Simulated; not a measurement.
Take InAs in the zinc blende structure (space group F-43m, No. 216; a = 6.0261 Å) as the base. Axes: x, y, z lie along the cube axes.

Level of theory: DFT with LDA, PAW potentials and a 420 eV plane-wave cutoff, scalar-relativistic without spin-orbit coupling.

Modification: tensor shear ε_xy = +1.43 % (engineering shear γ = 0.0286); the atoms relax in the strained cell.

How does this affect the energy relative to the base and valley order?

The energy grows by 2.6 meV/atom; the valley order (the lowest conduction-band minima on the path, energy above the VBM, named in the base's zone) comes out as Γ 0.03 eV; L along [1-1-1] 0.62 eV; L along [111] 0.85 eV; X along [001] 1.26 eV. The Γ entry is not the usual s-like valley: at this level of theory the unstrained base has no gap, with the s-like level below the threefold p-like valence top at Γ. The shear splits those p states, and the lowest empty level at Γ is one of them. Real InAs has a gap with the s-like level above the valence band.

No phonon test of stability was made. All final runs are without spin polarisation.
